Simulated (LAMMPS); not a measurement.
Molecular dynamics of a free-standing liquid film of CdTe with 25 % of Te sites Se, 2592 atoms, at 1670 K.

Computed with classical MD, pair style sw, file CdTeZnSeHgS0.sw, run in LAMMPS for 100 ps. That is too short to even out Se and Te across the film: at equilibrium both profiles would be symmetric about the middle, so the excess of Se on the left is not a property of the liquid.

```csv
z (Å),"number density (Å⁻³), Cd","number density (Å⁻³), Te","number density (Å⁻³), Se"
-37.03,0.0001,0.0000,0.0000
-35.03,0.0003,0.0001,0.0000
-33.03,0.0014,0.0006,0.0002
-31.03,0.0046,0.0027,0.0009
-29.02,0.0092,0.0061,0.0023
-27.02,0.0122,0.0093,0.0032
-25.02,0.0131,0.0103,0.0031
-23.02,0.0131,0.0110,0.0033
-21.02,0.0137,0.0106,0.0033
-19.02,0.0135,0.0106,0.0037
-17.02,0.0140,0.0101,0.0038
-15.01,0.0137,0.0100,0.0042
-13.01,0.0135,0.0098,0.0042
-11.01,0.0140,0.0102,0.0043
-9.010,0.0136,0.0097,0.0044
-7.010,0.0140,0.0103,0.0040
-5.000,0.0140,0.0098,0.0042
-3.000,0.0138,0.0095,0.0044
-1.000,0.0141,0.0097,0.0042
1.000,0.0137,0.0106,0.0033
3.000,0.0137,0.0107,0.0030
5.000,0.0139,0.0108,0.0033
7.010,0.0137,0.0102,0.0035
9.010,0.0139,0.0105,0.0035
11.01,0.0137,0.0109,0.0031
13.01,0.0138,0.0109,0.0031
15.01,0.0139,0.0106,0.0033
17.02,0.0139,0.0105,0.0034
19.02,0.0139,0.0107,0.0033
21.02,0.0135,0.0109,0.0032
23.02,0.0138,0.0109,0.0027
25.02,0.0131,0.0113,0.0025
27.02,0.0120,0.0095,0.0020
29.02,0.0078,0.0056,0.0011
31.03,0.0037,0.0021,0.0004
33.03,0.0011,0.0004,0.0001
35.03,0.0002,0.0000,0.0000
37.03,0.0001,0.0000,0.0000
39.03,0.0001,0.0000,0.0000
41.04,0.0001,0.0000,0.0000
43.04,0.0001,0.0000,0.0000
45.04,0.0001,0.0000,0.0000
47.04,0.0001,0.0000,0.0000
49.04,0.0001,0.0000,0.0000
51.04,0.0001,0.0000,0.0000
53.05,0.0001,0.0000,0.0000
55.05,0.0001,0.0000,0.0000
```

Read from the full data:
- number density in the middle: 0.0278 Å⁻³
